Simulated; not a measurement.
## Co on monolayer 1H WS2, one in a 3x3 cell, started at the site 'bridge S-S (span 3.2 Å)'

All values below come from PBE (plane waves to 420 eV, PAW).

Slab: 28 atoms; k 2x2x1, smearing 0.01 eV, dipole-corrected; 1 atoms held, the rest relaxed; no symmetry held; spin-polarised, ending with about 1.0 μB a cell; orders that need a larger cell were not tried, no spin-orbit, no U, no dispersion correction. At the end it is bonded to 3 S + W. In PBE it is, or lies within 0.03 eV of, the lowest of the starts that converged.

```json
{
 "adsorption energy against an atom of hcp Co, ferromagnetic": "2.64 eV",
 "change_of_the_step_from_the_bottom_to_the_top_vacuum_level_against_the_clean_slab": "-0.48 eV",
 "energy_released_by_relaxation": "1.37 eV",
 "height of the binding atom over the mean of the host atoms within 0.3 Å of the top one": "0.959 Å",
 "magnetic_moment_of_the_cell": "1.00 μB",
 "nearest_host_atoms_of_the_binding_atom": "S at 2.10 Å, S at 2.10 Å, S at 2.15 Å",
 "largest_move_of_a_host_atom": "0.11 Å",
 "note": "the adsorbate left its starting site by 0.9 Å",
 "cost": "around 30 core-minutes (rough)"
}
```

A negative adsorption energy means that the adsorbate is more stable on the surface than in its reference.
